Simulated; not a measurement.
Cell and atoms of liquid or glassy (it is in mid-quench) Zr6Si16O44: The frame is taken from the quench, at a set temperature of 1485 K (mean kinetic temperature of the ramp that ends there 1498 K), run with the CHGNet potential and a short-range wall. O atoms were pushed apart under 1.9 Å during the dynamics, to hinder bonds among them. The volume is set by the preparation, not predicted. It is a model cell: composition and starting density were chosen by hand, and all elements were melted together. The stretch lasted under a few ps.

```yaml
crystal:
  lattice:
    - [9.66496, 0.00000, 0.00000]
    - [0.00000, 9.66496, 0.00000]
    - [0.00000, 0.00000, 9.66496]
  atoms:
    - { symbol: Zr, position: [0.07782, 0.83668, 0.00268] }
    - { symbol: Zr, position: [0.29945, 0.43157, 0.53875] }
    - { symbol: Zr, position: [0.50792, 0.36879, 0.85035] }
    - { symbol: Zr, position: [0.35224, 0.87645, 0.62020] }
    - { symbol: Zr, position: [0.99840, 0.91620, 0.32554] }
    - { symbol: Zr, position: [0.53140, 0.75694, 0.00800] }
    - { symbol: Si, position: [0.49027, 0.10270, 0.10413] }
    - { symbol: Si, position: [0.10461, 0.58747, 0.28313] }
    - { symbol: Si, position: [0.77677, 0.54960, 0.69178] }
    - { symbol: Si, position: [0.86405, 0.60660, 0.94014] }
    - { symbol: Si, position: [0.95312, 0.05023, 0.83784] }
    - { symbol: Si, position: [0.10194, 0.12944, 0.58826] }
    - { symbol: Si, position: [0.75552, 0.82595, 0.55384] }
    - { symbol: Si, position: [0.78880, 0.11520, 0.11533] }
    - { symbol: Si, position: [0.23734, 0.43887, 0.03369] }
    - { symbol: Si, position: [0.58229, 0.05218, 0.69407] }
    - { symbol: Si, position: [0.27301, 0.62943, 0.82463] }
    - { symbol: Si, position: [0.84411, 0.40963, 0.16905] }
    - { symbol: Si, position: [0.50777, 0.18191, 0.41682] }
    - { symbol: Si, position: [0.54388, 0.70202, 0.36775] }
    - { symbol: Si, position: [0.66786, 0.42102, 0.43672] }
    - { symbol: Si, position: [0.18699, 0.13411, 0.05254] }
    - { symbol: O, position: [0.37389, 0.41132, 0.71994] }
    - { symbol: O, position: [0.63167, 0.18524, 0.78528] }
    - { symbol: O, position: [0.47930, 0.07969, 0.54687] }
    - { symbol: O, position: [0.06309, 0.73949, 0.26842] }
    - { symbol: O, position: [0.67789, 0.48051, 0.80301] }
    - { symbol: O, position: [0.64079, 0.19970, 0.11415] }
    - { symbol: O, position: [0.40649, 0.39211, 0.03438] }
    - { symbol: O, position: [0.90865, 0.80015, 0.49014] }
    - { symbol: O, position: [0.96299, 0.87329, 0.81113] }
    - { symbol: O, position: [0.25507, 0.77702, 0.93276] }
    - { symbol: O, position: [0.50830, 0.69340, 0.20386] }
    - { symbol: O, position: [0.40465, 0.77299, 0.41768] }
    - { symbol: O, position: [0.42408, 0.31667, 0.45447] }
    - { symbol: O, position: [0.43707, 0.12650, 0.26352] }
    - { symbol: O, position: [0.14675, 0.00458, 0.15275] }
    - { symbol: O, position: [0.20105, 0.56151, 0.41588] }
    - { symbol: O, position: [0.66954, 0.80654, 0.40671] }
    - { symbol: O, position: [0.55643, 0.96711, 0.05765] }
    - { symbol: O, position: [0.64842, 0.25828, 0.43104] }
    - { symbol: O, position: [0.18287, 0.27376, 0.57550] }
    - { symbol: O, position: [0.29128, 0.67902, 0.65738] }
    - { symbol: O, position: [0.42232, 0.62364, 0.88362] }
    - { symbol: O, position: [0.78815, 0.46321, 0.54520] }
    - { symbol: O, position: [0.96066, 0.49802, 0.25380] }
    - { symbol: O, position: [0.95495, 0.12958, 0.68169] }
    - { symbol: O, position: [0.85223, 0.44838, 0.01617] }
    - { symbol: O, position: [0.72626, 0.69822, 0.97304] }
    - { symbol: O, position: [0.84948, 0.06220, 0.96219] }
    - { symbol: O, position: [0.20532, 0.56649, 0.15348] }
    - { symbol: O, position: [0.19288, 0.98451, 0.62928] }
    - { symbol: O, position: [0.05908, 0.07833, 0.44408] }
    - { symbol: O, position: [0.54317, 0.53664, 0.42519] }
    - { symbol: O, position: [0.70726, 0.98294, 0.60223] }
    - { symbol: O, position: [0.82725, 0.98707, 0.21687] }
    - { symbol: O, position: [0.10358, 0.09382, 0.90259] }
    - { symbol: O, position: [0.20329, 0.49784, 0.88792] }
    - { symbol: O, position: [0.00443, 0.66773, 0.02025] }
    - { symbol: O, position: [0.91451, 0.59496, 0.78013] }
    - { symbol: O, position: [0.89309, 0.25171, 0.16857] }
    - { symbol: O, position: [0.35503, 0.10369, 0.98992] }
    - { symbol: O, position: [0.70647, 0.44122, 0.27884] }
    - { symbol: O, position: [0.69871, 0.69821, 0.66580] }
    - { symbol: O, position: [0.15120, 0.29953, 0.07444] }
    - { symbol: O, position: [0.49369, 0.93442, 0.77552] }
```

The numbers are results of PBE, scalar-relativistic without spin-orbit coupling (plane waves to 420 eV, PAW), not measurements. Sampling: the zone centre alone; Fermi-Dirac width 0.1 eV; no spin polarisation.

Problem. What static pressure (without the ions' kinetic part) does the frame have on this sampling and cutoff?

Solution. 4.36 GPa

Problem. What forces act on the atoms?

Solution. 
```tsv
atom	Fx	Fy	Fz
Zr1	0.95	4.03	-1.83
Zr2	-1.87	2.28	-1.47
Zr3	2.36	-0.20	1.23
Zr4	1.42	-1.87	-2.20
Zr5	-2.31	2.88	2.68
Zr6	0.63	0.40	1.45
Si7	-0.51	2.31	0.63
Si8	-0.14	-4.73	0.19
Si9	-0.53	0.98	-1.26
Si10	-0.08	-1.03	1.70
Si11	1.23	-1.84	-3.66
Si12	-0.57	-0.33	2.04
Si13	-0.14	-1.06	-0.27
Si14	2.06	1.72	0.18
Si15	2.20	0.10	5.25
Si16	1.45	0.95	-0.16
Si17	0.84	3.96	-1.30
Si18	-0.25	0.06	6.29
Si19	-2.87	-1.15	-2.16
Si20	-1.12	-0.30	-0.48
Si21	0.55	1.91	-1.89
Si22	0.82	0.13	-2.75
O23	1.07	-0.29	1.54
O24	-2.18	0.14	-0.59
O25	-0.43	-1.47	1.36
O26	-0.36	4.35	-0.97
O27	-1.39	-1.55	0.59
O28	-1.17	-0.57	-1.00
O29	-0.89	-0.09	-0.70
O30	0.68	1.60	-0.08
O31	0.92	2.07	2.40
O32	-1.03	-0.02	-1.45
O33	1.01	0.25	-2.98
O34	-1.72	2.37	3.51
O35	-1.02	-0.49	-1.41
O36	0.63	-0.04	1.83
O37	-0.90	-0.43	0.35
O38	-1.40	-0.37	-0.02
O39	-0.35	-0.86	0.04
O40	1.38	-4.97	-0.79
O41	3.16	-2.23	0.94
O42	-1.22	-0.67	0.82
O43	-1.42	-1.10	2.41
O44	5.35	-0.91	1.07
O45	0.38	0.18	1.29
O46	1.42	0.47	0.98
O47	0.61	-0.11	1.81
O48	-0.77	2.77	-4.43
O49	-0.18	0.30	0.28
O50	-2.08	0.95	1.48
O51	2.06	-2.79	-3.14
O52	0.03	1.19	0.74
O53	-1.43	-1.60	-4.55
O54	-0.48	1.37	1.94
O55	0.97	-0.99	0.95
O56	0.89	-0.54	0.38
O57	1.19	-0.04	1.51
O58	-3.49	-0.34	-2.06
O59	-3.08	-2.87	-0.62
O60	0.23	-1.10	-0.59
O61	-1.26	-3.28	-0.24
O62	-1.01	1.77	2.28
O63	3.00	0.22	-4.39
O64	0.57	2.25	-1.94
O65	0.45	-1.09	0.27
O66	-0.85	-0.63	-1.06
```
(forces in eV/Å)
